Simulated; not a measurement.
Consider this model of amorphous B₆₀O₉₀.

```xyz
150
Lattice="12.9845 -0.3129 0.1342 -0.3129 12.3837 -0.2083 0.1342 -0.2083 12.6477" Properties=species:S:1:pos:R:3 pbc="T T T"
B     12.8030     1.4813     0.3508
B      1.8657     1.9801     9.7040
B      2.2230     7.5734     5.8072
B     12.3764     1.2088     9.7687
B      0.1532     6.7435    11.2039
B      6.5172     9.4614     3.0348
B      9.8908     2.4787     1.5191
B      8.1874    11.1606     3.2547
B     11.9560    10.3582     7.1495
B     10.1922     7.4956     4.3996
B      2.1949    11.4866     7.8470
B     10.4497     6.3200     2.2633
B     12.3922     7.1444     8.9166
B      1.7114     0.4127     6.1607
B     12.8903     0.3034     4.7672
B      2.4001     5.0890     5.1595
B      3.6881     4.0206    12.4171
B      8.2777     1.0208     6.0481
B      2.1161     8.3515     0.8647
B      0.2192     4.2901     5.7119
B     11.3930    11.2572     9.3514
B      6.1144     0.7850     5.1676
B      4.4614    11.5194    12.0052
B      3.4847     0.1067    10.1327
B      1.0955     6.0749     0.6304
B      3.8975     8.0414     9.5489
B      8.3868     0.7476     0.5365
B      4.7193     5.7426     5.3422
B     11.2362     2.9875    12.1222
B      8.1000     8.0474     5.3854
B     10.0605     9.1459     6.1037
B      1.3207     3.6617     0.6823
B      1.1714     9.7650     6.3033
B     11.9310     5.0896     7.6049
B     -0.0790    11.6975     0.5080
B      4.9791     3.2937     1.4147
B     10.8744     4.2187     5.5713
B      7.4271     6.3123    11.8098
B      1.7086    12.1301     3.6971
B      6.5302     2.4649     6.7845
B      8.5962     8.3535    10.9743
B      1.8869    10.8172     1.6831
B      5.9594    11.7387     3.1578
B      8.8732    10.5996    12.3002
B     11.5286     3.6279     9.7273
B      3.7930     9.0719    11.7606
B      5.9441     1.1867     0.5441
B     10.7676     8.9002     9.8416
B      5.2600     3.9828     8.5251
B     11.2938     7.4338     0.3356
B      9.1531     3.5051     3.7748
B      8.2833     5.4908     1.2531
B      5.4607     4.9344    10.8461
B      6.1069     7.4281     4.2089
B     10.2591     0.1415     4.7540
B      2.7298     4.1895     8.9504
B      4.2843     7.1102     7.3157
B      1.8608     6.6638     9.4117
B      6.9636     3.8130     2.5948
B     10.8694     9.8759     0.5869
O      4.4265     8.7804    10.5676
O      0.9598     5.9195    11.8966
O     12.0761     3.7039     5.0863
O      7.3073     0.1627     5.5590
O      5.3693     6.2707     4.2535
O      8.8478     7.2376     4.5495
O      8.3567     9.5169    11.6426
O      6.2826     5.5545    11.7356
O      6.1486     3.4192     7.6590
O      7.2609     1.5552     0.6355
O     10.6934    10.2625    10.0031
O      8.2521     6.2915     0.1393
O      9.7238     8.0992    10.2169
O      7.2631    12.0880     2.7963
O      1.4808     4.0846     5.1404
O      2.4486     3.4352    12.3804
O      4.3830    -0.1329    11.1395
O      9.6849     4.0323     4.8939
O      5.5683    -0.1308     0.4243
O      9.2347     5.7069     2.2274
O      1.9571     6.4125     5.1493
O     10.9307     6.9154     3.3957
O      9.8740     2.7945     2.8421
O      3.9559    10.2831    12.3532
O     11.2625     6.3359     1.1262
O      5.8447     4.6960     9.5589
O      1.7827     3.3147     9.3748
O      5.4980     0.2698     4.0518
O      1.4309     8.6626     5.5354
O      4.6942     7.5218     8.5735
O     10.5387     8.5395     0.6255
O      2.1419     0.2881     7.4625
O      6.1239     8.1385     3.0334
O     10.6189    10.1032     6.9138
O      2.5082     7.8283     9.5970
O      5.6528     1.8649     5.8803
O     10.3505     3.4067     0.6113
O     10.8133     4.9700     6.6940
O      0.7258     0.1474     3.6173
O      2.0441    10.2574     7.2414
O     11.4914     0.1550     9.9407
O      1.9244     9.4597     1.6110
O      2.5497    -0.0307     5.1614
O     10.8114     8.4265     5.2025
O      3.0456     8.0872    12.3835
O      2.4262     5.5495     8.9695
O      8.6982     8.9538     6.2314
O      1.2657    11.6407     0.7604
O      0.7288     1.2337     9.8616
O      0.9720     4.8635     1.2595
O      4.2019     4.4814    11.2373
O      3.7427     4.8052     5.1291
O      5.6868     3.3240     2.5941
O      9.3820    11.5137     3.7883
O      2.4304    11.3901     2.8130
O     11.0661     3.8019    11.0479
O     -0.0748    10.3300     6.0963
O     12.1796     1.9859    12.0873
O     12.2599     6.5937     7.7440
O      0.7006     2.4776     1.0131
O      9.5493     1.2180     1.0688
O     12.6149     0.1322     0.3827
O      0.4426     0.8874     5.8868
O      3.0762     1.4081     9.9991
O      4.9742     2.1516     0.6371
O      5.0038     6.1713     6.6368
O      7.8540     9.8065     3.1823
O     12.2806    10.9797     8.3207
O      4.2146     4.3390     0.9830
O      3.9100     3.7918     8.3864
O      5.5413    10.4351     2.9899
O      0.4178     6.8133     9.7855
O     12.1679     7.2336    11.8105
O      6.7391     7.9496     5.3275
O      7.8746     2.1030     6.7908
O      7.3334     4.5361     1.4667
O      0.1548     4.7507     6.9847
O      3.1853     7.7255     6.7803
O     12.1823    10.2140     0.7927
O      7.6174     7.3806    10.9904
O     11.5260     4.7250     8.9653
O      7.7688     3.5696     3.6626
O     11.5689     0.4104     4.5180
O     11.9203     2.3905     9.2848
O      8.1081    11.7368    12.2959
O      9.8962    10.8089     0.3951
O      1.5009     7.1875     1.2940
O      2.8155    11.4666     9.0790
O      9.6022     0.8532     5.7350
O     11.9206     8.3366     9.3498
```

Computed with PBE-D3(BJ), scalar-relativistic without spin-orbit coupling (plane waves to 420 eV, PAW).

The cell was made by melting and quenching with the CHGNet potential and then relaxed with DFT. O atoms were pushed apart under 1.9 Å during the dynamics, to hinder bonds among them. The hot cell started wider than the set density and was brought back towards it in steps. It is the lowest in DFT energy of 4 quenches. It is a model cell: composition and starting density were chosen by hand, and all elements were melted together. The geometry includes D3(BJ) dispersion. Its density started from a set value of 1.83 and ended at 1.71 g/cm³. The simulated quench (nominally 170 K/ps over its main leg) is rapid and tends to freeze in more defects than a deposited or slowly cooled glass has. Values belong to this one cell and scatter from quench to quench. Volume and shape were free in the relaxation.

Bonds are counted up to B-B 1.97 Å, B-O 1.68 Å, O-O 1.58 Å. Two cations that share two anions don't count as bonded, nor two that share one unless they lie closer than B-B 1.80 Å.

### Question
Give the coordination numbers, mean bond lengths and angles.

### Answer

| Property | Value |
|---|---|
| Mean coordination of B by anions | 3.02 (59 with 3, 1 with 4) |
| Mean coordination of O | 2.01 (89 with 2, 1 with 3) |
| Mean B-O bond | 1.378 Å (spread 0.028 Å, 181 counted) |
| Bond angle at B | mean 119.6°, spread 3.4° |
| Bond angle at O | mean 129.2°, spread 9.5° |

### Question
Which atoms depart from the most common coordination of their element?

### Answer
B34 has 4 (O98 1.45 Å, O137 1.46 Å, O141 1.47 Å, O119 1.55 Å); O132 has 3 (B5 1.44 Å, B58 1.50 Å, B13 1.56 Å).

### Question
List the pairs of like atoms that count as bonded by the rules above.

### Answer
There are none by these rules.
